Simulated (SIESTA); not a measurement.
Band structure of Y (P1, 4 atoms in the cell).

```xyz
4
Lattice="3.6212 0.0000 0.0000 -1.8106 3.1361 0.0000 0.0000 0.0000 11.6513" Properties=species:S:1:pos:R:3 pbc="T T T"
Y      0.0347    -0.0446     0.0805
Y      0.0412     0.0321     5.8393
Y      0.0144     2.0402     2.7537
Y      1.7203     1.1084     8.8034
```

Method: SIESTA with GGA PBE, numerical atomic orbitals DZP, PseudoDojo PBE standard norm-conserving potentials (rewritten from UPF to PSML).

Settings: XC.functional = GGA; XC.authors = PBE; potentials = PseudoDojo PBE standard; PAO.BasisSize = DZP; PAO.EnergyShift = 0.005 Ry; MeshCutoff = 350 Ry; kgrid.MonkhorstPack = 6 6 2; OccupationFunction = FD; ElectronicTemperature = 100 meV; MaxSCFIterations = 150; SCF.Mixer.Method = Broyden; SCF.Mixer.Weight = 0.1; SCF.Mixer.History = 8; SCF.DM.Tolerance = 1.0E-04.

The starting cell was generated: these elements placed on a structure prototype, without a prior relaxation; it need not be a known phase or ordering of this composition. Its atoms were displaced at random from the sites of space group no. 194. Values carry the incompleteness of an atom-centred basis.

Levels in eV from the Fermi level, bands 19 to 24:
```tsv
point	19	20	21	22	23	24
Γ	-3.24	-1.90	0.48	0.70	1.08	1.57
M	-1.31	-1.18	-0.53	-0.43	-0.25	0.39
K	-0.55	-0.52	-0.50	-0.36	-0.34	-0.29
A	-2.30	-2.21	0.31	0.69	1.25	1.64
L	-1.52	-1.38	-0.63	-0.59	0.25	0.28
H	-0.54	-0.51	-0.49	-0.44	-0.39	-0.33
```

Bands cross the Fermi level along this path, so the cell is metallic at this level.

Higher empty bands are left out: an atom-centred basis made for the valence describes them poorly.
